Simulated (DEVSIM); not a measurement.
Device: Ni/ZrO2/n-Si capacitor, at 250 K.

```tsv
layer (left to right)	material	thickness (nm)	Nd (cm⁻³)
1	ZrO2	26.0	-
2	Si	900	4.1e17
```

Metal gate on the left, work function 5.1 eV. Fixed charge at the semiconductor interface 4.9e11 cm⁻² (in units of +e); no interface traps.

Constants are typed, rounded textbook-type inputs, not results; the design itself was drawn at random and stands for no fabricated device. Values at 300 K; Nc and Nv go as T^1.5, mobilities as T to minus their exponent, the gap by Varshni's rule with the affinity fixed.

```
parameter         ZrO2        Si
----------------  ----  --------
gap (eV)           5.7     1.124
affinity (eV)      2.6      4.05
permittivity        25      11.7
Nc (cm⁻³)            -   2.86e19
Nv (cm⁻³)            -    3.1e19
Varshni α (eV/K)     -  0.000473
Varshni β (K)        -       636
```

Simulated with DEVSIM: 1D Poisson equation in equilibrium, Boltzmann statistics, complete ionisation; no quantum confinement or tunnelling. Metal contacts follow the ideal Schottky-Mott rule: no Fermi-level pinning, no interface dipoles.

The substrate doping was swept, all else fixed.

```csv
substrate doping (cm^-3),flat-band voltage (V),threshold voltage (band bending 2φF) (V),minimum of the low-frequency capacitance (μF/cm²)
2e16,0.81,-0.11,0.0462
4.1e16,0.82,-0.17,0.0643
8.2e16,0.84,-0.24,0.0860
2e17,0.86,-0.37,0.125
4.1e17,0.87,-0.52,0.164
8.2e17,0.89,-0.72,0.212
```

From the first row to the last the flat-band voltage goes from 0.81 to 0.89. From the first row to the last the threshold voltage (band bending 2φF) goes from -0.11 to -0.72.
